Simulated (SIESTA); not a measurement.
# SIESTA run on Na2S (I4mm, 3 atoms in the cell): self-consistent single point

Level of theory: GGA PBE, numerical atomic orbitals DZP, PseudoDojo PBE standard norm-conserving potentials (rewritten from UPF to PSML) run with SIESTA.

This input was run:

```
# files in the folder: Na.psml S.psml (PseudoDojo PBE standard)
SystemName  Na2S
SystemLabel siesta

NumberOfAtoms                3
NumberOfSpecies              2
%block ChemicalSpeciesLabel
  1 11 Na
  2 16 S
%endblock ChemicalSpeciesLabel
LatticeConstant              1.0 Ang
%block LatticeVectors
     0.000000000    3.260190000    3.260190000
     3.260190000    0.000000000    3.260190000
     3.260190000    3.260190000    0.000000000
%endblock LatticeVectors
AtomicCoordinatesFormat      Bohr
%block AtomicCoordinatesAndAtomicSpecies
     3.080433107    3.080433107    3.080433107  1
     9.241299321    9.241299321    9.241299321  1
    -0.000000000   -0.000000000    0.094483044  2
%endblock AtomicCoordinatesAndAtomicSpecies

XC.functional                GGA
XC.authors                   PBE
PAO.BasisSize                DZP
PAO.EnergyShift              0.01 Ry
MeshCutoff                   300 Ry
%block kgrid.MonkhorstPack
    7   0   0  0.0
    0   7   0  0.0
    0   0   7  0.0
%endblock kgrid.MonkhorstPack
OccupationFunction           FD
ElectronicTemperature        232.09 K

MaxSCFIterations             150
SCF.Mixer.Method             Broyden
SCF.Mixer.Weight             0.2
SCF.Mixer.History            8
SCF.DM.Tolerance             1.0E-04
Diag.ParallelOverK           true
WriteForces                  true
```

Output, abridged:

```
reinit: Reading from file input.fdf

reinit: System Name: Na2S
reinit: System Label: siesta

coor:   Atomic-coordinates input format  =     Cartesian coordinates
coor:                                            (in Bohr units)

siesta: Atomic coordinates (Bohr) and species
siesta:      3.08043   3.08043   3.08043  1        1
siesta:      9.24130   9.24130   9.24130  1        2
siesta:     -0.00000  -0.00000   0.09448  2        3

siesta: System type = bulk

initatomlists: Number of atoms, orbitals, and projectors:      3    31    34

siesta: ******************** Simulation parameters ****************************
redata: Spin configuration                          = none
redata: Time-Reversal Symmetry                      = T
redata: Number of Atomic Species                    =        2
redata: Mesh Cutoff                                 =   300.0000 Ry
redata: Net charge of the system                    =     0.0000 |e|
redata: Min. number of SCF Iter                     =        0
redata: Max. number of SCF Iter                     =      150
redata: SCF convergence failure will abort job
redata: SCF mix quantity                            = Hamiltonian
redata: Mix DM or H after convergence               =   F
redata: Recompute H after scf cycle                 =   F
redata: Mix DM in first SCF step                    =   T
redata: No kicks to SCF
redata: DM Mixing Weight for Kicks                  =     0.5000
redata: Require Harris convergence for SCF          =   F
redata: Harris energy tolerance for SCF             =     0.000100 eV
redata: Require DM convergence for SCF              =   T
redata: DM tolerance for SCF                        =     0.000100
redata: Require EDM convergence for SCF             =   F
redata: EDM tolerance for SCF                       =     0.001000 eV
redata: Require H convergence for SCF               =   T
redata: Hamiltonian tolerance for SCF               =     0.001000 eV
redata: Require (free) Energy convergence for SCF   =   F
redata: (free) Energy tolerance for SCF             =     0.000100 eV
redata: Using DFT-D3 dispersion                     =   F
redata: Using Saved Data (generic)                  =   F
redata: Method of Calculation                       = Diagonalization
redata: Electronic Temperature                      =   232.0900 K
redata: Number of TDED substeps                     =        3
redata: Dynamics option                             = Single-point calculation
redata: Save all siesta data in one NC              =   F
redata: ***********************************************************************

%block SCF.Mixers
  Broyden
%endblock SCF.Mixers

%block SCF.Mixer.Broyden
  # Mixing method
  method broyden

  # Mixing options
  weight 0.2000
  weight.linear 0.2000
  weight.prime 0.2000
  history 8
%endblock SCF.Mixer.Broyden

DM_history_depth set to one: no extrapolation allowed by default for geometry relaxation
Size of DM history Fstack: 1
Total number of electrons:    24.000000
Total ionic charge:    24.000000

* ProcessorY, Blocksize:    1  32

* Orbital distribution balance (max,min):    31    31

 Kpoints in:          196 . Kpoints trimmed:          172

siesta: k-grid: Number of k-points = 172
siesta: k-points from Monkhorst-Pack grid
siesta: k-cutoff (effective) =    16.137 Ang
siesta: k-point supercell and displacements
siesta: k-grid:     7     0     0      0.000
siesta: k-grid:     0     7     0      0.000
siesta: k-grid:     0     0     7      0.000

diag: Algorithm                                     = D&C
diag: Parallel over k                               =   F
diag: Use parallel 2D distribution                  =   F
diag: Parallel block-size                           = 32
diag: Parallel distribution                         =     1 x     1
diag: Used triangular part                          = Lower
diag: Absolute tolerance                            =  0.100E-15
diag: Orthogonalization factor                      =  0.100E-05
diag: Memory factor                                 =  1.0000

superc: Internal auxiliary supercell:     7 x     7 x     7  =     343
superc: Number of atoms, orbitals, and projectors:   1029  10633  11662

                        Single-point calculation

superc: Internal auxiliary supercell:     7 x     7 x     7  =     343
superc: Number of atoms, orbitals, and projectors:   1029  10633  11662

outcell: Unit cell vectors (Ang):
        0.000000    3.260190    3.260190
        3.260190    0.000000    3.260190
        3.260190    3.260190    0.000000

outcell: Cell vector modules (Ang)   :    4.610605    4.610605    4.610605
outcell: Cell angles (23,13,12) (deg):     60.0000     60.0000     60.0000
outcell: Cell volume (Ang**3)        :     69.3041
new_DM -- step:     1
Initializing Density Matrix...

Attempting to read DM from file... Failed...
DM filled with atomic data:

InitMesh: MESH = 40 x 40 x 40 = 64000
InitMesh: Mesh cutoff (required, used) =   300.000   312.031 Ry

stepf: Fermi-Dirac step function

        iscf     Eharris(eV)        E_KS(eV)     FreeEng(eV)     dDmax    Ef(eV) dHmax(eV)
   scf:    1    -2788.704701    -2788.380115    -2788.380115  0.759045 -4.942022  3.463271
   scf:    2    -2789.055857    -2788.747155    -2788.747155  0.045222 -5.317237  2.261708
   scf:    3    -2788.979034    -2788.913696    -2788.913696  0.056105 -3.999490  0.729998
   scf:    4    -2788.924513    -2788.920712    -2788.920712  0.026653 -4.333373  0.129961
   scf:    5    -2788.921385    -2788.921306    -2788.921306  0.004547 -4.357084  0.021351
   scf:    6    -2788.921378    -2788.921344    -2788.921344  0.002789 -4.354478  0.008797
   scf:    7    -2788.921358    -2788.921352    -2788.921352  0.001854 -4.351107  0.004694
   scf:    8    -2788.921354    -2788.921353    -2788.921353  0.000269 -4.350692  0.000930
   scf:    9    -2788.921353    -2788.921353    -2788.921353  0.000032 -4.350628  0.000442

SCF Convergence by DM+H criterion
max |DM_out - DM_in|         :     0.0000317290
max |H_out - H_in|      (eV) :     0.0004424006
SCF cycle converged after 9 iterations

Using DM_out to compute the final energy and forces

siesta: E_KS(eV) =            -2788.9214

siesta: E_KS - E_eggbox =     -2788.9214

siesta: Atomic forces (eV/Ang):
     1   -0.000049   -0.000049    0.076094
     2    0.000050    0.000050    0.076189
     3   -0.000007   -0.000007   -0.152302
   Tot   -0.000005   -0.000005   -0.000019
   Max    0.152302
   Res    0.062175    sqrt( Sum f_i^2 / 3N )
   Max    0.152302    constrained

Stress tensor Voigt[x,y,z,yz,xz,xy] (kbar):       -0.30       -0.30       -0.04       -0.49       -0.49       -0.49
(Free)E + p*V (eV/cell)    -2788.9121
Target enthalpy (eV/cell)    -2788.9214

siesta: Program's energy decomposition (eV):
siesta: Ebs     =      -643.115972
siesta: Eions   =      3517.483022
siesta: Ena     =       319.682058
siesta: Ekin    =      1620.459874
siesta: Enl     =      -762.864293
siesta: Eso     =         0.000000
siesta: Edftu   =         0.000000
siesta: DEna    =        12.163440
siesta: DUscf   =         0.620010
siesta: DUext   =         0.000000
siesta: Ex      =      -433.792763
siesta: Ec      =       -27.706657
siesta: Exc     =      -461.499420
siesta: Eharris =     -2788.921353
siesta: Etot    =     -2788.921353
siesta: FreeEng =     -2788.921353

siesta: Atomic forces (eV/Ang):
siesta:      1   -0.000049   -0.000049    0.076094
siesta:      2    0.000050    0.000050    0.076189
siesta:      3   -0.000007   -0.000007   -0.152302
siesta: ----------------------------------------
siesta:    Tot   -0.000005   -0.000005   -0.000019

siesta: Stress tensor (static) (eV/Ang**3):
siesta:    -0.000187   -0.000308   -0.000308
siesta:    -0.000308   -0.000187   -0.000308
siesta:    -0.000308   -0.000308   -0.000027

siesta: Cell volume =         69.304068 Ang**3

siesta: Pressure (static):
siesta:                Solid            Molecule  Units
siesta:           0.00000146         -0.00002418  Ry/Bohr**3
siesta:           0.00013397         -0.00221996  eV/Ang**3
siesta:           0.21464481         -3.55677067  kBar
```

The run converged in 9 iterations.

The starting cell has typed, rounded lattice constants, without a prior relaxation at this level. Its lattice was rescaled by up to half a per cent. One atom was moved a little off its site on purpose. Values carry the incompleteness of an atom-centred basis.
